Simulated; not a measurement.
**PbS in the rock salt structure (space group Fm-3m, No. 225)**

```
PbS
1.0
    0.00000     2.95135     2.95135
    2.95135     0.00000     2.95135
    2.95135     2.95135     0.00000
Pb S
1 1
Cartesian
  2.95135   2.95135   2.95135
  0.00000   0.00000   0.00000
```

Calculations: PBEsol, no SOC. k-mesh 10×10×10 (Γ-centred); smearing 0.05 eV (Fermi–Dirac).

| Property | Value |
|---|---|
| Volume per atom | 25.71 Å³ |
| Density | 7.73 g/cm³ |
| Band gap | 0.19 eV (direct, at L) |
| Total energy | -6320.463 eV/atom (σ→0; compares only within this code and set-up) |

With Pb present, leaving out spin-orbit coupling can change the band edges. Stability against distortions was not tested. The base started in P3_121 and relaxed to Fm-3m at this level. The zero or small gap of PbS can change with the level of theory.
